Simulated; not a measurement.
# Effective masses and thermopower of CdTe (Imm2)

Here is the system:

```xyz
2
Lattice="-0.0595 3.1878 3.3195 3.1878 -0.0595 3.3195 3.1284 3.1284 0.0000" Properties=species:S:1:pos:R:3 pbc="T T T"
Cd     0.0000     0.0000    -0.0248
Te     1.5642     1.5642     1.6845
```

Method: PBE with spin-orbit coupling, rigid bands (plane waves, PAW). Condition of this run: uniaxial stress along [110] of 1.5 GPa (compression positive) (the target of the relaxation). How the cell was made: cell and atoms relaxed with PBEsol, then loaded as said.

* **band gap**: 0.42 eV
* **electron conductivity mass (300 K, dilute)**: 0.064 (x), 0.064 (y), 0.070 (z) mₑ
* **hole conductivity mass (300 K, dilute)**: 0.23 (x), 0.23 (y), 0.54 (z) mₑ
* **effective density of states N_c (300 K)**: 3.7e17 cm⁻³
* **effective density of states N_v (300 K)**: 4.1e18 cm⁻³
* **density-of-states mass, electrons**: 0.060 mₑ
* **density-of-states mass, holes**: 0.30 mₑ
* **Seebeck coefficient, n-type 1e19 cm⁻³, 300 K**: -49 μV/K
* **Seebeck coefficient, p-type 1e19 cm⁻³, 300 K**: 197 μV/K
* **best p-type power factor at 300 K for τ = 10 fs (best axis; densities from 1e16 to 1e21 cm⁻³ tried, whether or not they can be reached)**: 4.9 μW/(cm·K²) at 3e20 cm⁻³

Rigid bands; masses and Seebeck coefficients take one relaxation time τ for all states and one kind of carrier; polarons and phonon drag are left out. Geometry: cell and atoms relaxed with PBEsol.

This is ordinary zinc blende CdTe (space group No. 216 when unloaded); the stress along [110] lowers its symmetry to Imm2. x, y and z are the cubic axes. The stress lies midway between x and y, so the hole masses given for x and y are not principal values: the mass along [110] differs from that along [1-10].
